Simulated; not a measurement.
**Ta, response to strain**

Base system: Ta in the bcc (W type) structure (space group Im-3m, No. 229; relaxed with 0.1 eV smearing).

```yaml
crystal:
  lattice:
    - [-1.66023, 1.66023, 1.66023]
    - [1.66023, -1.66023, 1.66023]
    - [1.66023, 1.66023, -1.66023]
  atoms:
    - { symbol: Ta, position: [0.00000, 0.00000, 0.00000] }
```

Cartesian axes are those of the cell as printed.

Strains are applied to the cell and any free atomic positions relax.

Calculations: plane-wave PAW DFT at the PBE level (unnamed code 420 eV), no spin-orbit coupling.

Candidates:
(a) tensor shear ε_xy = +0.29 %
(b) tensor shear ε_xy = +2.00 %
(c) tensor shear ε_xy = +0.86 %
(d) tensor shear ε_xy = +1.43 %
(e) tensor shear ε_xy = +1.71 %

Notes on the quantities. energy relative to the base: free energy F.

Problem. Order them by energy relative to the base, lowest first.

Solution. (a) tensor shear ε_xy = +0.29 % (+0.1 meV/atom), (c) tensor shear ε_xy = +0.86 % (+1.2 meV/atom), (d) tensor shear ε_xy = +1.43 % (+3.4 meV/atom), (e) tensor shear ε_xy = +1.71 % (+4.8 meV/atom), (b) tensor shear ε_xy = +2.00 % (+6.6 meV/atom)

No phonon test of stability was made. The final runs are not spin-polarised.
